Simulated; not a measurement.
The structure below was relaxed with r2SCAN (PAW, no SOC), earlier PAW set, at pressure 0.9 GPa.

```
KNbO3
1.0
    3.97096     0.00000     0.00000
    0.00000     3.97096     0.00000
    0.00000     0.00000     4.08859
Nb K O
1 1 3
Direct
  0.50000   0.50000   0.45126
  0.00000   0.00000   0.93433
  0.50000   0.50000   0.90321
  0.50000   0.00000   0.40860
  0.00000   0.50000   0.40860
```

Find the space group and the Wyckoff positions.

Space group P4mm (No. 99); a = 3.9710 Å, b = 3.9710 Å, c = 4.0886 Å, α = 90.00°, β = 90.00°, γ = 90.00°

| atom | site | symmetry | x | y | z |
|---|---|---|---|---|---|
| Nb | 1b | 4mm | 0.5000 | 0.5000 | 0.4513 |
| K | 1a | 4mm | 0.0000 | 0.0000 | 0.9343 |
| O | 1b | 4mm | 0.5000 | 0.5000 | 0.9032 |
| O | 2c | 2mm. | 0.0000 | 0.5000 | 0.4086 |

Describe the coordination.

The crystal has 5 atoms in its conventional cell. Conventional cell: a = 3.9710 Å, b = 3.9710 Å, c = 4.0886 Å, α = 90.00°, β = 90.00°, γ = 90.00°. Nb has 1 O at 1.848 Å and 4 O at 1.993 Å and 1 O at 2.241 Å (octahedral). K sees 12 O at 2.775–2.926 Å (cuboctahedral). O1 is coordinated by 1 Nb at 1.848 Å and 1 Nb at 2.241 Å and 4 K at 2.811 Å (octahedral). O2 has 2 Nb at 1.993 Å and 2 K at 2.775 Å and 2 K at 2.926 Å (octahedral). (Neighbours: up to the widest gap in distance over summed covalent radii, below 1.35, at either atom; cation-cation and far metal-metal contacts left out.)

Load acts through the strain it causes; cell and atoms are relaxed under it. Whether these cells are dynamically stable was not tested. The cell was made from KNbO3 (space group P4mm, No. 99) by this change: pressure 0.9 GPa. This is not the structure that KNbO3 has at room temperature and ambient pressure.
